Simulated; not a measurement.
```xyz
72
Lattice="6.1943 0.0000 0.0089 3.0972 5.3643 -0.0180 -0.6046 0.5557 27.2303" Properties=species:S:1:pos:R:3 pbc="T T T"
C      7.3964     0.9482     0.9680
C      2.5298     0.9663     0.7906
C      7.6137     3.9738     0.9795
C      6.2866     3.8491     0.8430
C      6.7308     4.8490     3.4320
C      3.6794     4.7565     3.2503
C      5.1766     2.0866     3.2037
C      2.0661     2.1579     3.4021
C      3.6566     3.0328     5.8520
C      6.7230     3.0405     5.8718
C      2.0805     0.3607     5.8927
C      5.2126     0.3566     5.8552
C      0.5400     1.2653     8.4015
C      3.6458     1.2603     8.3810
C      2.0944     3.9496     8.3736
C      5.1862     3.9439     8.4085
C      6.7294     4.8628    10.9202
C      3.6412     4.8609    10.9290
C      5.1825     2.1498    10.9400
C      2.0944     2.1699    10.8827
C      3.6514     3.0770    13.4080
C      6.7223     3.0751    13.3669
C      2.0808     0.4310    13.5033
C      5.1765     0.3582    13.5275
Si     2.0427     3.9380     2.7546
Si     5.3096     3.8990     2.6451
Si     0.5903     1.2024     2.7090
Si     3.5238     1.2174     2.6761
Si     5.1897     2.1316     5.1826
Si     2.0889     2.1501     5.2628
Si     6.7332     4.8413     5.2731
Si     3.6631     4.8056     5.1919
Si     2.0837     0.3652     7.7788
Si     5.2019     0.3711     7.7559
Si     3.6507     3.0484     7.7523
Si     6.7286     3.0473     7.7676
Si     2.0918     3.9668    10.2774
Si     5.1841     3.9475    10.3048
Si     0.5364     1.2714    10.2881
Si     3.6445     1.2705    10.2745
Si     5.1710     2.1453    12.8483
Si     2.0980     2.1961    12.7579
Si     6.7159     4.8744    12.8205
Si     3.6482     4.8644    12.8353
Si     2.1331     1.0491    15.3033
Si     5.1972    -0.2841    15.3232
Si     3.3174     3.0624    15.3579
Si     6.8277     3.0637    15.2453
Ca     7.1687     3.0781    18.2210
Ca     3.8666     1.2640    18.1994
Ca     3.8663     4.8935    18.1851
Ca     5.9993     1.3317    20.9486
Ca     5.9969     4.8455    20.9291
Ca     2.8941     3.0940    20.9613
Ca     8.0500     4.9213    23.6512
Ca     4.9283     3.1006    23.6913
Ca     1.8900     1.2799    23.6462
Ca     7.0215     3.0549    26.2305
Ca     3.9125     1.1720    26.5664
Ca     3.9139     4.9916    26.4076
O      5.3503     0.4851    16.7546
O      5.3492     5.6481    16.7226
O      3.2497     3.0742    17.0880
O      8.0155     4.8150    19.5939
O      5.0958     3.0838    19.5425
O      1.8226     1.3506    19.5948
O      7.0461     3.0905    22.3283
O      3.9249     1.3276    22.2935
O      3.9307     4.8718    22.2772
O      5.9697     1.2901    25.0005
O      5.9953     4.9261    24.9504
O      2.9395     3.1274    25.1091
```

The first 48 atoms are the substrate (SiC-3C), the rest the film (CaO-rs).

Methods: PBE (plane waves to 420 eV, PAW); HSE06 (plane waves to 420 eV, PAW). Geometries and values that name no level are of the first. No spin–orbit coupling; PBE gaps are too small against experiment. Its k-point mesh 4×4×1, Fermi–Dirac width 0.05 eV. HSE06 ran on meshes of its own (7×7×7, 3×3×6); its edges and gaps are taken over the mesh and over extra points off it, mostly where PBE has its edges.

Question: Describe the bonding at the interfaces and give the band alignment.

Answer: A periodic stack without vacuum, rock-salt CaO (1 1 1) on 3C silicon carbide (1 1 1) (film strained to the substrate, faces as cut): substrate slab C24Si24, film Ca12O12, surface cells [[0, -2], [2, -2]] and [[-2, 1], [-1, -1]], film strained by +4.7 and +4.7 %, faces C/Si and O/Ca as cut (the SiC is cut through its closely spaced C–Si double layers, which leaves three broken bonds on each outermost C and Si atom before relaxation; the usual, more favourable cut leaves one, and its bonding and offsets can differ).
* **interface area**: 33.2 Å²
* **period**: 27.23 Å
* **gaps between the outermost planes at the two interfaces**: 1.37 and 1.46 Å
* **carbon face**: rebuilt on relaxation, its outermost C atoms paired into short C–C dimers
* **silicon face**: also rebuilt, with Si–Si bonds among its outermost atoms besides the Si–O bonds to the film
* **C–Ca contacts across the interfaces within 1.22 times the sum of covalent radii**: 10, mean 2.61 Å
* **Ca–Si contacts across the interfaces within 1.22 times the sum of covalent radii**: 5, mean 3.32 Å
* **O–Si contacts across the interfaces within 1.22 times the sum of covalent radii**: 3, mean 1.67 Å
* **two interfaces**: unlike, so that offsets are their mean
* **valence offset, film less substrate (PBE, at the middle of a substrate layer that carries a field)**: -1.35 eV
* **valence offset, film less substrate (HSE06 edges on the PBE line-up, at the middle of a substrate layer that carries a field)**: -1.78 eV
* **conduction offset (HSE06 edges on the PBE line-up, at the middle of a substrate layer that carries a field)**: +1.10 eV
* **spin-polarised check at this geometry**: keeps a moment, energy the same to about 0.01 eV
* **slope of the mean potential energy in the substrate**: -1.2 MV/cm × e
